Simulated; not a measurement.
**Element substitutions in Ba**

Consider Ba in the bcc (W type) structure (space group Im-3m, No. 229; a = 4.883 Å).

Each row replaces one element on all its sites; cell and atoms are relaxed.

Calculations: unnamed code, PBEsol, PAW, cutoff 420 eV, no spin-orbit coupling.

```json
[
 {"variant": "base", "density": "3.92 g/cm³", "shortest interatomic distance": "4.228 Å"},
 {"variant": "Ba → Nd", "density": "___", "shortest interatomic distance": "3.254 Å"},
 {"variant": "Ba → Yb", "density": "9.06 g/cm³", "shortest interatomic distance": "___"},
 {"variant": "Ba → Y", "density": "4.70 g/cm³", "shortest interatomic distance": "3.441 Å"},
 {"variant": "Ba → Gd", "density": "8.46 g/cm³", "shortest interatomic distance": "3.423 Å"}
]
```

Q: Complete the table.

A: 
- Ba → Nd, density: 9.03 g/cm³
- Ba → Yb, shortest interatomic distance: 3.454 Å

The magnetic state is the one reached from the starting moments; the real material's order can differ, and small cells can't hold many antiferromagnetic ones. Open 4f shells without U are poorly described, and the f state was not checked. Nd and Yb come out much denser here than the real metals are. Whether these cells are dynamically stable was not tested. For Y, bcc is a high-temperature form, not the structure it has at room temperature. For Nd and Yb in this form, whether it has been made was not checked. Seeded moments were not kept for Ba → Yb. Spin-polarised in the final run: Nd and Gd; the other runs are not. This is not the structure that Nd has at room temperature and ambient pressure. This is not the structure that Yb has at room temperature and ambient pressure. This is not the structure that Gd has at room temperature and ambient pressure.
